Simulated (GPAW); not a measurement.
GPAW run on SrCl₂ (P1, 3 atoms in the cell): self-consistent single point.

Level of theory: PBE, GPAW PAW datasets PBE (gpaw-data 1.0.1) (plane waves; GPAW).

The change in words: lattice scaled by 0.98. Reference geometry:
```
SrCl2
1.0
    0.00000     3.49000     3.49000
    3.49000     0.00000     3.49000
    3.49000     3.49000     0.00000
Sr Cl
1 2
Direct
  0.99730   0.99108   0.00238
  0.24109   0.25738   0.24815
  0.76162   0.75154   0.74947
```

Reference input (self-consistent single point, DFT PBE, plane waves, GPAW PAW datasets PBE (gpaw-data 1.0.1)): mode = pw; ecut = 550 eV; xc = PBE; kpts = 4 4 4; mesh shift (steps) = 0 0 0; occupations.name = fermi-dirac; occupations.width = 0.05 eV; nbands = -6; convergence.density = 1e-05 e/electron; convergence.energy = 1e-05 eV/electron; convergence.bands = -4; symmetry.symmorphic = false. This run's input differs from it in these lines:

```diff
@@ -5,8 +5,8 @@
 atoms = Atoms(['Sr', 'Cl', 'Cl'],
-              cell=[[0.000000, 3.490000, 3.490000],
-                    [3.490000, 0.000000, 3.490000],
-                    [3.490000, 3.490000, 0.000000]],
-              positions=[[-0.022814, -0.001120, -0.040575],
-                         [1.764293, 1.707423, 1.739657],
-                         [5.238521, 5.273697, 5.280918]],
+              cell=[[0.000000, 3.420200, 3.420200],
+                    [3.420200, 0.000000, 3.420200],
+                    [3.420200, 3.420200, 0.000000]],
+              positions=[[-0.022358, -0.001098, -0.039763],
+                         [1.729007, 1.673275, 1.704864],
+                         [5.133751, 5.168223, 5.175300]],
               pbc=True)
```

Output, abridged:

```
     iter     time        total  log10-change:
                         energy   eigst   dens
iter:   1 --:--:--   -12.790085   +1.12
iter:   2 --:--:--   -12.774767   +0.36  -1.26
iter:   3 --:--:--   -12.662606   -0.33  -1.29
iter:   4 --:--:--   -12.669642   -0.87  -1.53
iter:   5 --:--:--   -12.694173   -1.09  -1.68
iter:   6 --:--:--   -12.688451   -1.27  -2.25
iter:   7 --:--:--   -12.688495   -1.75  -2.82
iter:   8 --:--:--   -12.688512c  -1.51  -2.67
iter:   9 --:--:--   -12.688524c  -1.14  -3.22
iter:  10 --:--:--   -12.688539c  -1.33  -3.68
iter:  11 --:--:--   -12.688525c  -1.36  -3.37
iter:  12 --:--:--   -12.688523c  -1.71  -3.77
   [... 3 lines left out ...]
iter:  16 --:--:--   -12.688523c  -3.67  -4.61
iter:  17 --:--:--   -12.688523c  -4.10  -4.79
iter:  18 --:--:--   -12.688523c  -4.71  -4.88
iter:  19 --:--:--   -12.688523c  -5.09  -4.91
iter:  20 --:--:--   -12.688523c  -5.63  -5.07c
iter:  21 --:--:--   -12.688523c  -6.09  -5.16c
iter:  22 --:--:--   -12.688523c  -6.67  -5.19c
iter:  23 --:--:--   -12.688523c  -7.11  -5.25c
iter:  24 --:--:--   -12.688523c  -7.53c -5.33c
Converged after 24 iterations.

Dipole moment: (0.650574, 0.037557, 1.168549) |e|*Ang

Energy contributions relative to reference atoms: (reference = -111606.668799)

Kinetic:        +18.302484
Potential:      -16.186794
External:        +0.000000
XC:             -14.613044
Entropy (-ST):   +0.000000
Local:           -0.191169
SIC:             +0.000000
--------------------------
Free energy:    -12.688523
Extrapolated:   -12.688523

Showing only first 2 kpts
 Kpt  Band  Eigenvalues  Occupancy
  0    10      1.82301    2.00000
  0    11      1.82578    2.00000
  0    12      7.74621    0.00000
  0    13      8.26610    0.00000

  1    10      1.47586    2.00000
  1    11      1.49786    2.00000
  1    12      8.66406    0.00000
  1    13      8.75272    0.00000

Fermi level: 4.34853

Gap: 5.480 eV
Transition (v -> c):
   [... lines left out ...]
No difference between direct/indirect transitions
Energy (eV): -12.688523

Forces in eV/Ang:
  0 Sr    0.15610    0.01253    0.23803
  1 Cl   -0.10799    0.19847    0.00713
  2 Cl   -0.04831   -0.21102   -0.24551

Stress tensor:
    -0.023017    -0.002285    -0.003791
    -0.002285    -0.023458     0.000606
    -0.003791     0.000606    -0.023004
Stress (GPa, Voigt): [-3.6878 -3.7584 -3.6856  0.0971 -0.6074 -0.3661]
```

The run converged in 24 iterations. GPAW prints stress with tension positive. Against the reference run the free energy rises by 25.8 meV/atom, the pressure goes from 1.05 to 3.71 GPa, the largest force goes from 0.265 to 0.327 eV/Å and the gap on the mesh goes from 5.323 to 5.480 eV.

The starting cell has typed, rounded lattice constants, without a prior relaxation at this level. Its atoms were displaced at random from the sites of space group no. 225. For this run, on top of that: lattice scaled by 0.98. With a pressure of about 4 GPa the cell is away from its equilibrium volume at this level.

Cost on one core of a shared machine: roughly 70 s.
